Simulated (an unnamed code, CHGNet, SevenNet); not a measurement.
**How the equilibrium lattice constant a of Cs2O (R-3m, No. 166) moves with the method**

No measured value is used here.

```json
[
 {"level (code)": "CHGNet 0.3.0", "value (Å)": "4.273"},
 {"level (code)": "SevenNet-0", "value (Å)": "4.312"},
 {"level (code)": "SevenNet-l3i5", "value (Å)": "4.271"},
 {"level (code)": "LDA (unnamed code)", "value (Å)": "4.005"},
 {"level (code)": "PBE-D3(BJ) (unnamed code)", "value (Å)": "?"}
]
```

Question: What belongs in the gaps?

Answer: 
- PBE-D3(BJ) (unnamed code), value (Å): 4.184

CHGNet 0.3.0: the cell has another shape than the first-principles one, perhaps another minimum in the same group. CHGNet 0.3.0: the cell moved over 20 % in volume from its start. The unnamed code's density-functional and Hartree–Fock values are scalar-relativistic unless marked +SOC, with PAW data made under PBE.

Machine-learned potentials (CHGNet 0.3.0, SevenNet-0, SevenNet-l3i5) are trained on DFT data: a solid inside that data is no test of them.
